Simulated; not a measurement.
Consider a 16-atom cell of (Zn,Cd)S started in the wurtzite structure, site fractions Zn 0.500, Cd 0.500, short-range order -0.17 in the first shell of the mixed sites (0 is random, a negative value favours unlike neighbours), space group P1 at the end. Its start:

```yaml
crystal:
  lattice:
    - [8.05800, 0.00107, 0.00012]
    - [0.00092, 6.97747, -0.00036]
    - [0.00010, -0.00034, 6.58621]
  atoms:
    - { symbol: Zn, position: [0.99546, 0.33058, 0.00209] }
    - { symbol: Cd, position: [0.50431, 0.33099, 0.99773] }
    - { symbol: Zn, position: [0.24514, 0.83231, 0.99973] }
    - { symbol: Zn, position: [0.75429, 0.83956, 0.00089] }
    - { symbol: Cd, position: [0.24570, 0.16697, 0.50198] }
    - { symbol: Zn, position: [0.75508, 0.16335, 0.49959] }
    - { symbol: Cd, position: [0.50463, 0.67123, 0.50272] }
    - { symbol: Cd, position: [0.99556, 0.66403, 0.50520] }
    - { symbol: S, position: [0.98561, 0.32615, 0.36129] }
    - { symbol: S, position: [0.51520, 0.32397, 0.38636] }
    - { symbol: S, position: [0.24768, 0.82987, 0.35484] }
    - { symbol: S, position: [0.75252, 0.85286, 0.35992] }
    - { symbol: S, position: [0.23540, 0.15984, 0.88876] }
    - { symbol: S, position: [0.76376, 0.15879, 0.86372] }
    - { symbol: S, position: [0.50187, 0.68651, 0.88988] }
    - { symbol: S, position: [0.99778, 0.66299, 0.89330] }
```

The mixing enthalpy is taken against the end members in the wurtzite type (which need not be the stable form of ZnS), relaxed in the same cell and mesh.

All values below come from PBE (plane waves to 420 eV, PAW). Scalar-relativistic, without spin–orbit coupling; PBE gaps are too small against experiment. Its k-point mesh 3×4×4, Fermi–Dirac width 0.01 eV.

```json
[
 {"end member": "ZnS", "weight": "0.500", "volume per atom (Å³)": "20.18", "PBE gap (eV)": "2.08"},
 {"end member": "CdS", "weight": "0.500", "volume per atom (Å³)": "25.99", "PBE gap (eV)": "1.12"}
]
```

Q: Predict the alloy's volume, bond lengths, mixing enthalpy and gap.

A: 
* **volume per atom**: 22.94 Å³
* **S–Zn bonds**: 2.379 Å on average, from 2.342 to 2.412 (16)
* **Cd–S bonds**: 2.550 Å on average, from 2.526 to 2.583 (16)
* **mixing enthalpy per site of the mixed sublattice**: 29 meV
* **departure of the mean lattice parameter from Vegard's line**: under 0.15 %, inside the noise of the relaxations
* **PBE gap over the mesh and listed points off it**: 1.44 eV
* **gap bowing from this cell (PBE)**: 0.6 eV
